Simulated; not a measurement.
Consider HfO2 (space group P4_2/nmc, No. 137; a = 3.605 Å, c = 5.265 Å). Axes: x, y, z lie along a, b, c of the conventional cell.

Level of theory: PBE, no spin-orbit coupling, earlier PAW set.

Strains are applied to the cell and any free atomic positions relax; under stress the whole cell relaxes.

One change was made to it. Results:

The band gap rises by 0.07 eV (4.67 eV → 4.74 eV); the gap character remains indirect, Z → Γ; the smallest direct gap increases by 0.05 eV, from 4.73 eV to 4.78 eV; the energy increases by 12 meV/atom.

### Question
Which of these changes matches the shifts?
A. uniaxial stress, 8 GPa tension along z
B. uniaxial strain ε_yy = +0.61 %
C. uniaxial strain ε_yy = −3.20 %

### Answer
A, uniaxial stress, 8 GPa tension along z. For comparison, the band gap in the other runs: uniaxial strain ε_yy = −3.20 % gives 4.60 eV; uniaxial strain ε_yy = +0.61 % gives 4.65 eV.

Spin-orbit coupling, missing from the scalar runs, can matter with Hf. Stability under load was not tested beyond the relaxation. This is not the structure that HfO2 has at room temperature and ambient pressure. Labels are those of the standard path for the cell's own space group.
